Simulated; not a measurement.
A 97-atom cell of O on the N site + 1 H in wurtzite AlN, charge +2, off equilibrium (a step of a relaxation). Computed with PBE, PAW (plane waves to 420 eV). 2×2×2 shifted k-points, no spin polarisation. The relaxation began from host sites, with small random moves. Other starts of this defect can end lower.

```
97
Lattice="9.391 0.000 0.000 0.000 10.844 0.000 0.000 0.000 10.036" Properties=species:S:1:pos:R:3 pbc="T T T"
Al     0.000     1.838     5.071
Al    -0.005     3.559     2.538
Al     1.600     0.883     2.529
Al     1.575     4.515     5.032
O     -0.011     1.733     1.909
N      0.015     3.576     4.404
N      1.569     0.904     4.399
N      1.575     4.507     1.907
Al    -0.019     1.782     9.965
Al    -0.002     3.621     7.562
Al     1.570     0.902     7.537
Al     1.568     4.536     9.988
N      0.003     1.815     6.965
N     -0.028     3.624     9.465
N      1.595     0.912     9.423
N      1.558     4.515     6.937
Al     0.005     7.238     5.005
Al    -0.005     9.015     2.478
Al     1.579     6.345     2.488
Al     1.560     9.948     5.003
N     -0.006     7.223     1.883
N     -0.004     9.044     4.415
N      1.557     6.314     4.402
N      1.574     9.932     1.886
Al    -0.001     7.228    10.009
Al     0.007     9.037     7.511
Al     1.568     6.335     7.512
Al     1.564     9.898    10.004
N      0.002     7.231     6.922
N      0.017     9.040     9.421
N      1.564     6.334     9.416
N      1.560     9.945     6.915
Al     3.138     1.805     5.011
Al     3.169     3.623     2.517
Al     4.691     0.915     2.481
Al     4.695     4.519     5.020
N      3.144     1.824     1.903
N      3.124     3.611     4.416
N      4.698     0.902     4.399
N      4.686     4.527     1.901
Al     3.123     1.787    10.019
Al     3.127     3.614     7.516
Al     4.695     0.895     7.499
Al     4.696     4.526    10.021
N      3.128     1.811     6.917
N      3.122     3.624     9.436
N      4.694     0.888     9.411
N      4.697     4.518     6.924
Al     3.129     7.234     4.992
Al     3.132     9.048     2.483
Al     4.695     6.337     2.494
Al     4.695     9.936     4.989
N      3.134     7.244     1.881
N      3.128     9.037     4.397
N      4.697     6.322     4.404
N      4.697     9.951     1.881
Al     3.144     7.230    10.007
Al     3.132     9.040     7.487
Al     4.697     6.332     7.500
Al     4.689     9.935    10.009
N      3.125     7.222     6.901
N      3.148     9.024     9.403
N      4.697     6.325     9.410
N      4.695     9.938     6.895
Al     6.272     1.795     5.014
Al     6.259     3.600     2.509
Al     7.779     0.857     2.489
Al     7.807     4.522     5.046
N      6.293     1.820     1.910
N      6.263     3.608     4.426
N      7.812     0.910     4.422
N      7.822     4.509     1.899
Al     6.255     1.830     9.989
Al     6.260     3.615     7.525
Al     7.823     0.899     7.534
Al     7.838     4.517    10.009
N      6.261     1.813     6.931
N      6.263     3.619     9.451
N      7.824     0.908     9.421
N      7.832     4.514     6.953
Al     6.259     7.227     4.992
Al     6.259     9.046     2.491
Al     7.806     6.343     2.481
Al     7.824     9.945     5.014
N      6.253     7.241     1.889
N      6.268     9.038     4.394
N      7.833     6.311     4.398
N      7.813     9.952     1.885
Al     6.250     7.234    10.008
Al     6.258     9.031     7.492
Al     7.827     6.335     7.519
Al     7.790     9.928    10.012
N      6.259     7.230     6.900
N      6.253     9.030     9.407
N      7.823     6.334     9.430
N      7.823     9.943     6.927
H     -0.020     5.146     3.004
```

Q: Which atoms (counted from 1) feel the largest forces, and how much energy is released by the end of this relaxation?

A: 
```json
[
 {"atom": "Al2", "Fx": "0.18", "Fy": "-1.01", "Fz": "-1.14", "size (eV/Å)": "1.53"},
 {"atom": "Al1", "Fx": "-0.03", "Fy": "-1.48", "Fz": "-0.02", "size (eV/Å)": "1.48"},
 {"atom": "N15", "Fx": "-1.05", "Fy": "-0.25", "Fz": "0.75", "size (eV/Å)": "1.31"},
 {"atom": "Al3", "Fx": "0.93", "Fy": "-0.78", "Fz": "-0.17", "size (eV/Å)": "1.23"},
 {"atom": "Al67", "Fx": "-0.58", "Fy": "-0.24", "Fz": "0.95", "size (eV/Å)": "1.14"},
 {"atom": "N71", "Fx": "0.93", "Fy": "0.24", "Fz": "-0.59", "size (eV/Å)": "1.12"}
]
```
Relaxation lowers the energy by 3.01 eV.
